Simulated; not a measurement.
Worked calculations on one periodic cell of amorphous Ti₂₀O₄₃Sc₂: Ti20O43Sc2, 65 atoms, volume 800.4 Å³, made by a melt-quench on the CHGNet potential and relaxed with DFT. O atoms were pushed apart under 1.9 Å during the dynamics, to hinder bonds among them. It is a model cell: composition and starting density were chosen by hand, and all elements were melted together. Cycles of charging were run to anneal it. Level of theory: PBE, scalar-relativistic without spin-orbit coupling (plane waves to 420 eV, PAW). Sampling: a 2×2×2 Γ-centred mesh; Fermi-Dirac width 0.02 eV; no spin polarisation. Its volume was held where the quench left it, its shape was free, and it stands at a mean pressure of 0.9 GPa with stress components up to 0.9 GPa; the relaxation ran on the zone centre alone. Its density went from a set 3.60 to 3.60 g/cm³. The cell is small and was quenched far faster than a real film, so it is one sample of the glass.

Question: Count formal charges (Ti +4, O -2, Sc +3). What does the count lead one to expect at the Fermi level, and what does the calculation give?

Answer: 20 × (+4) + 43 × (-2) + 2 × (+3) = 0. The charges balance, so the anion-derived valence states can be full and a gap can open. On this mesh the highest filled and lowest empty level lie 2.59 eV apart, the PBE gap of this cell.

Four energies for an added electron at PBE on the zone centre alone (charged cells in a uniform background, spin-polarised): neutral at the neutral geometry -78749.885 eV; charged at the neutral geometry -78740.614 eV; charged and relaxed -78740.685 eV; neutral at the charged geometry -78749.779 eV.

Question: Find the two relaxation energies and their sum, the reorganisation energy.

Answer: On charging: -78740.614 − (-78740.685) = 0.071 eV. On discharging: -78749.779 − (-78749.885) = 0.106 eV. The sum is 0.177 eV. The carrier's level spreads over 13 of the 65 atoms' worth, so it counts as partly localised, most on one Ti atom with neighbours O 1.78 Å, O 1.87 Å, O 1.89 Å, O 1.97 Å, O 2.13 Å (neutral geometry). The values are uncorrected: the image energy of a point charge in this cell, 2.84 × 14.40 / (2 × 9.3) = 2.2 eV before screening, is screened by electrons alone at the fixed geometry and by ions too after relaxing, and the carrier can be spread before it relaxes, so the charging term can be off by up to that value times 1/ε∞, some tenths of an eV. The discharging term compares two neutral cells and holds no image energy. PBE's self-interaction favours spread-out carriers, so a hybrid can localise more.

Four energies for a hole at PBE on the zone centre alone (charged cells in a uniform background, spin-polarised): neutral at the neutral geometry -78749.885 eV; charged at the neutral geometry -78756.325 eV; charged and relaxed -78756.619 eV; neutral at the charged geometry -78749.043 eV.

Question: Find the two relaxation energies and their sum, the reorganisation energy.

Answer: On charging: -78756.325 − (-78756.619) = 0.294 eV. On discharging: -78749.043 − (-78749.885) = 0.842 eV. The sum is 1.136 eV. The carrier's level spreads over 4 of the 65 atoms' worth, so it counts as localised, most on one O atom with neighbours Ti 1.89 Å, Ti 1.90 Å (neutral geometry). The values are uncorrected: the image energy of a point charge in this cell, 2.84 × 14.40 / (2 × 9.3) = 2.2 eV before screening, is screened by electrons alone at the fixed geometry and by ions too after relaxing, and the carrier can be spread before it relaxes, so the charging term can be off by up to that value times 1/ε∞, some tenths of an eV. The discharging term compares two neutral cells and holds no image energy. PBE's self-interaction favours spread-out carriers, so a hybrid can localise more.
